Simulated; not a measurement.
Output of an unnamed-code run (abridged):

```
WARN dft: RAYON_NUM_THREADS=1 ignored (pool sized by the plan → 1); use --threads N
basis.fft_grid_basis auto: the FFT boxes are laid along the combinations [[1, 0, -1], [0, 1, -1], [0, 0, 1]] of the cell's own vectors, 4.061, 4.061 and 7.735 …
Pseudopotentials: kind: paw
Pseudopotential: Bi, paw, valence charge 15
Pseudopotential: Tl, paw, valence charge 13
Pseudopotential: S, paw, valence charge 6
Crystal: 4 atoms, lattice volume = 105.274 Å³
Basis set: ecut = 420 eV, 2041 PW (Γ), FFT grids on a1−a3, a2−a3, a3, exchange–correlation on 60×60×108 points (8 copies of the dense FFT grid, shifted against one another)
Bands: 24, of which v1, the nominal top of the filled ones, is band 20 counted from 1 (19 counted from 0)
Symmetry: 12 space group operations
Space group: R-3m (ITA 166), of the structure as read, at distance tolerance 4.7e-5 Å
k-points: 19 of 125
PAW frozen core: Bi, regenerated for the run's functional, and the local potential with it
PAW frozen core: Tl, regenerated for the run's functional, and the local potential with it
PAW frozen core: S, regenerated for the run's functional, and the local potential with it
Initial density: superposition of atomic densities (neutral atoms: chi_scale 0, normalization atom), corrected by the library's trained network
Initial wavefunctions: pseudopotential atomic-orbital guess
Eigensolver: davidson
Functional: x = pbesol(κ = 0.804, μ = 0.12345679012345678), c = pbesol(β = 0.046)
SCF iter   1: F=—  HF=-25309.090757 eV  |F-HF|=—  |Δ(HF+E_count)|=         —  Δρ=4.93e-3  dr2=4.74e-2  ethr=1.77e-3  ⟨swp⟩=6.4  Hψ=2215  notcnv=0
all-band conjugate gradients solve this SCF's bands
preconditioner: auto → Resta (q_TF=auto, 2.322 Å⁻¹)
SCF iter   2: F=—  HF=-25309.079673 eV  |F-HF|=—  |Δ(HF+E_count)|=   1.43e-2  S|Δr|=   4.48e-3  Δρ=1.42e-3  dr2=2.92e-3  ethr=1.19e-4  ⟨swp⟩=2.1  Hψ=700  notcnv=0
SCF iter   3: F=—  HF=-25309.079367 eV  |F-HF|=—  |Δ(HF+E_count)|=   7.51e-4  S|Δr|=   6.11e-4  Δρ=4.60e-4  dr2=2.18e-4  ethr=7.30e-6  ⟨swp⟩=2.9  Hψ=834  notcnv=0
SCF iter   4: F=—  HF=-25309.079416 eV  |F-HF|=—  |Δ(HF+E_count)|=   9.78e-6  S|Δr|=   5.23e-5  Δρ=1.49e-4  dr2=2.36e-5  ethr=5.45e-7  ⟨swp⟩=1.9  Hψ=682  notcnv=0
SCF iter   5: F=—  HF=-25309.079414 eV  |F-HF|=—  |Δ(HF+E_count)|=   2.02e-5  S|Δr|=   3.09e-5  Δρ=2.38e-5  dr2=9.22e-7  ethr=5.90e-8  ⟨swp⟩=2.2  Hψ=616  notcnv=0
SCF iter   6: F=—  HF=-25309.079414 eV  |F-HF|=—  |Δ(HF+E_count)|=   5.81e-7  S|Δr|=   8.30e-7  Δρ=8.78e-6  dr2=1.08e-7  ethr=2.50e-10  ⟨swp⟩=6.6  Hψ=2417  notcnv=0
SCF iter   7: F=-25309.079412 eV  HF=-25309.079412 eV  |F-HF|=3.44e-9  |Δ(HF+E_count)|=   5.87e-8  S|Δr|=   3.00e-6  Δρ=1.35e-6  dr2=1.90e-9  ethr=2.50e-10  ⟨swp⟩=4.5  Hψ=1457  notcnv=0
Mixer restart at iter 7: flushing history
SCF iter   8: F=—  HF=-25309.082357 eV  |F-HF|=—  |Δ(HF+E_count)|=         —  Δρ=6.08e-6  dr2=5.42e-8  ethr=4.75e-12  ⟨swp⟩=2.0  Hψ=737  notcnv=0
SCF iter   9: F=-25309.082357 eV  HF=-25309.082357 eV  |F-HF|=1.37e-8  |Δ(HF+E_count)|=  9.60e-10  S|Δr|=   3.39e-9  Δρ=2.57e-6  dr2=1.62e-8  ethr=4.75e-12  ⟨swp⟩=4.5  Hψ=1591  notcnv=0
SCF 1 converged in 9 iterations: F = -25309.082357 eV  dr2 = 1.62e-8
SCF converged after 9 iterations
Stability not checked (fill_not_monotonic)
Free energy (F): -25309.082357 eV
F+E_penalty+E_count: -25309.082358 eV  (lagrangian_ev)
Harris-Foulkes:  -25309.082357 eV  (|F-HF|=1.37e-8)
Internal energy: -25309.082357 eV  (E = F + TS)
E sigma→0 (E₀):  -25309.082357 eV
Fermi energy:    8.197219 eV
Smearing:        width narrowed from 0.1360 eV (input) to 0.0744 eV after iteration 7, whose occupations did not sum to the number of electrons (Fermi level in …
Step filling:    the computed levels leave a gap of 0.5079 eV = 6.8 smearing widths
--- Per-component energies (eV) ---
  E_band       = -128.120467
  E_kinetic    = 846.988732
  E_local      = -2844.063551  (includes V_loc(G=0)·N_el)
  E_nonlocal   = 942.099037
  E_hartree    = 978.492205
  E_xc         = -572.921862
  E_vxc        = -462.656803  (∫ρ·V_xc dr)
  E_paw        = -21692.911822  (= ΣΔE_a)
  E_vpaw       = -567.469326  (= ΣTr[D̂ρ^β])
  E_aug_tail   = -0.000410  (compensation charges beyond the density's cutoff)
  E_ewald      = -2967.016602
  E_core_change = 0.251916  (= ΣΔE_core)
  E_smearing   = 0.000000  (= −TS)
  E_closure    = 0.000000  (closes the sum)
  E_count      = -0.000001  (occupations off the electron count; not in F)
  Σ components = -25309.082357   (vs F -25309.082357, Δ=0.00e0)
--- Forces (eV/Å), atoms counted from 1 ---
  atom   1  Bi    -0.00000000    -0.00000000     0.00000000
  atom   2  Tl     0.00000000     0.00000000    -0.00000000
  atom   3  S      0.00000000    -0.00000000    -0.80176856
  atom   4  S      0.00000000     0.00000000     0.80176856
  max |Σ_I F_I| component: 2.22e-16 eV/Å
--- Stress (GPa, compression-positive) ---
        1.714467       0.000000       0.000000
        0.000000       1.714467      -0.000000
        0.000000      -0.000000       1.112140
  P = ⅓ Tr σ = 1.5137 GPa (15.137 kbar)
  The stress holds the Pulay correction. Without it, at fixed plane waves, as pw.x and ABINIT print it: P = 1.4902 GPa
--- Band table (eV; the first three rows and the last of 19) ---
  k-point 0: bands = ["-14.8861", "-14.8844", "-14.8844", "-14.8601", "-14.8601", "-6.4469", "-4.3152", "-2.8274", "-2.8274", "-2.7826", "-2.7136", "-2.7136", "-0.7465", "2.4925", "5.7007", "5.7007", "5.7649", "6.3410", "6.3410", "7.8931", "8.4009", [...]
  k-point 1: bands = ["-14.8962", "-14.8791", "-14.8786", "-14.8624", "-14.8544", "-6.0593", "-4.1900", "-2.8345", "-2.7829", "-2.7497", "-2.7218", "-2.6990", "-0.9859", "2.0798", "4.2971", "5.0621", "5.7666", "6.3525", "6.5304", "7.1946", "9.7436", [...]
  k-point 2: bands = ["-14.9158", "-14.8776", "-14.8764", "-14.8556", "-14.8378", "-5.0228", "-4.1308", "-2.8574", "-2.7369", "-2.7227", "-2.7074", "-2.6679", "-2.0275", "2.3643", "3.1929", "4.4031", "5.4606", "5.9700", "6.1761", "6.3293", [...]
  k-point 18: bands = ["-14.8962", "-14.8791", "-14.8786", "-14.8624", "-14.8544", "-6.0273", "-4.2673", "-2.8526", "-2.7830", "-2.7488", "-2.7464", "-2.7216", "-0.7709", "2.0576", "4.2852", "4.9978", "5.2199", "6.4769", "7.0091", "7.4949", [...]
```

The structure:

```xyz
4
Lattice="2.0305 1.1723 7.3713 -2.0305 1.1723 7.3713 0.0000 -2.3446 7.3713" Properties=species:S:1:pos:R:3 pbc="T T T"
Bi     0.0000     0.0000     0.0000
Tl     0.0000     0.0000    11.0570
S      0.0000     0.0000     5.8978
S      0.0000     0.0000    16.2162
```

Question: Write an input that gives this output.

Answer: Other spellings and defaults could give the same log, and not every line can be read from it. The input that was run (DFT, PBEsol, plane waves, default PAW files made with PBE):

Unnamed-code input:
```yaml
# TlBiS2
crystal:
  lattice:
    - [2.03045400, 1.17228300, 7.37132200]
    - [-2.03045400, 1.17228300, 7.37132200]
    - [0.00000000, -2.34456600, 7.37132200]
  atoms:
    - { symbol: Bi, position: [0.00000000, 0.00000000, 0.00000000] }
    - { symbol: Tl, position: [0.50000000, 0.50000000, 0.50000000] }
    - { symbol: S, position: [0.26670000, 0.26670000, 0.26670000] }
    - { symbol: S, position: [0.73330000, 0.73330000, 0.73330000] }
basis:
  ecutwfc: 420.0
kpoints:
  mp_grid:
    grid: [5, 5, 5]
hamiltonian:
  xc: pbesol
  pseudopotentials:
    kind: paw
scf:
  occupations:
    method: cold
    width: 0.136
output:
  forces: true
  eigenvalues: true
  stress: true
```

The starting cell was generated: these elements placed on a structure prototype, without a prior relaxation; it need not be a known phase or ordering of this composition. Spin-orbit coupling is off. The unnamed code's pressure includes its estimate of the finite-basis (Pulay) stress.

The unnamed code is a program for electronic structure.
